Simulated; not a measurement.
**The (113) surface of silicon, 1 pair of surface atoms bonded, Ge on all surface atoms, no caps (bottom of the slab: built like the top, H on every dangling bond, free)**

These are PBE (plane waves to 420 eV, PAW) values and carry that method's errors.

Model: 40-atom slab, 15.3 Å thick at the start with caps and adatoms, 4x5x1 mesh, Fermi-Dirac 0.025 eV, dipole correction, 4 atoms held, the rest relaxed; no symmetry held; no spin, no spin-orbit, no U. In PBE it is, or lies within 0.01 eV a 1x1 cell of, the lowest of the 2 structures of its composition computed so far; subsurface sites and larger cells were not tried.

The gap of the slab on its k-mesh is 0.55 eV. The highest filled level below the top vacuum level comes out as 4.79 eV and the energy released by relaxation is 1.78 eV. The cost comes out as very roughly 20 core-minutes.
